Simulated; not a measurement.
MgO (Immm), PBEsol, rigid bands: Condition of this run: uniaxial stress along [110] of 2 GPa (compression positive) (the target of the relaxation). band gap 4.64 eV, N_c = 5.12e18 cm⁻³ and N_v = 1.58e20 cm⁻³ at 300 K, conductivity masses along [001], normal to the stress, of 0.351 mₑ (electrons) and 2.21 mₑ (holes). Take k_BT = 0.02585 eV.

Problem. What thermal injection velocity √(2k_BT/πm) limits a ballistic channel along [001]?

Solution. 9.08e6 cm/s for electrons and 3.62e6 cm/s for holes, a ratio of √(m_h/m_e) = 2.51, for dilute carriers.

Problem. Find the intrinsic carrier density and the intrinsic Fermi level.

Solution. n_i = √(N_c N_v) exp(−E_g/2k_BT) = 2.84e19 × exp(−89.74) = 3.0e-20 cm⁻³. The level lies (k_BT/2) ln(N_v/N_c) = 44 meV from mid-gap (positive towards the conduction band). Each 0.1 eV added to the gap lowers n_i by a factor of 6.9.

Problem. A (001) film of it is 3 nm thick. Estimate the confinement energies in an infinite well.

Solution. ħ²π²/(2m t²) = 0.376 eV·nm²/(m/mₑ × t²) gives 119 meV for electrons and 18.9 meV for holes, so the gap would widen to about 4.78 eV. Finite barriers and nonparabolic bands lower this, and with several valleys or bands the heaviest mass along the normal sets the lowest level, not this conductivity mass.

Rigid, parabolic bands with the computed gap; masses take one relaxation time for all states. Spin-orbit coupling is left out.
